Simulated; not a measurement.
Defect migration in beta Si3N4: interstitial H, charge state +1. Level of theory: PBE, PAW (plane waves to 420 eV).

Cell of 224 host sites held at the relaxed PBE lattice; the Γ point alone; Fermi-Dirac width 0.01 eV, spin-restricted; finite-size errors left in. Energies are static. The charge state is imposed; whether it is stable for some Fermi level was not computed. Sites that were not tried may lie lower.

Barriers: single points on a 2×2×2 k-point mesh shifted by half a step along c at the bands' geometries.

The step: one H atom jumps by itself; the atom moves 2.06 Å along (0.31, 0.12, 0.08) of the unit cell; the moving atom starts with neighbours N at 1.08, N at 1.64 Å and ends with N at 1.04; 2 Si at 2.18 Å.

**Question.** Give the migration barrier of this step at the level PBE, PAW.

**Answer.** 1.75 eV forward and 1.26 eV backward. At the saddle the moving atom has neighbours N at 1.36, N at 1.44, N at 2.10; Si at 1.78, Si at 2.15 Å. The program found a first-order saddle point.
